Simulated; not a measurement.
The reference is InN in the wurtzite structure (space group P6_3mc, No. 186; a = 3.537 Å, c = 5.714 Å).

The other end (x = 1) is GaN in the wurtzite structure (space group P6_3mc, No. 186): 11.37 Å³/atom, gap 1.88 eV.

Method: PBEsol, no spin-orbit coupling.

The change: a fraction x = 0.333 of the In sites is given to Ga, ordered in a cell of 12 atoms (starting symmetry R3) and fully relaxed.

Starting cell:

```yaml
crystal:
  lattice:
    - [-5.14422, -2.97002, 0.00000]
    - [-5.14422, 2.97002, 0.00000]
    - [-3.42948, 0.00000, -5.53998]
  atoms:
    - { symbol: In, position: [0.66734, 0.00068, 0.99797] }
    - { symbol: In, position: [0.33401, 0.66734, 0.99797] }
    - { symbol: In, position: [0.00068, 0.33401, 0.99797] }
    - { symbol: Ga, position: [0.83401, 0.50068, 0.49797] }
    - { symbol: In, position: [0.50068, 0.16734, 0.49797] }
    - { symbol: Ga, position: [0.16734, 0.83401, 0.49797] }
    - { symbol: N, position: [0.87439, 0.20772, 0.37683] }
    - { symbol: N, position: [0.54106, 0.87439, 0.37683] }
    - { symbol: N, position: [0.20772, 0.54106, 0.37683] }
    - { symbol: N, position: [0.70772, 0.37439, 0.87683] }
    - { symbol: N, position: [0.37439, 0.04106, 0.87683] }
    - { symbol: N, position: [0.04106, 0.70772, 0.87683] }
```

**Question.** Predict the new mean first-shell distances, gap character, valence-band top at Γ and mixing energy.

**Answer.** The mean first-shell distances is In–N 2.144 Å (end compound: three bonds of 2.156 Å and one of 2.165 Å), Ga–N 1.987 Å (end compound: three bonds of 1.946 Å and one of 1.953 Å); the gap character (in this cell's own zone, which can be folded) is direct at Γ; the valence-band top at Γ (three highest levels, from the VBM) comes out as 0.00, 0.00, -0.16 eV; the mixing energy amounts to +0.04 eV/atom (to 0.01 eV only: unlike meshes or grids).

These are small ordered cells, not random alloys; other orderings at the same x differ. Whether these cells are dynamically stable was not tested. The final runs are not spin-polarised. The zero or small gap of In2GaN3 and InN can change with the level of theory. Labels are those of the standard path for the cell's own space group.
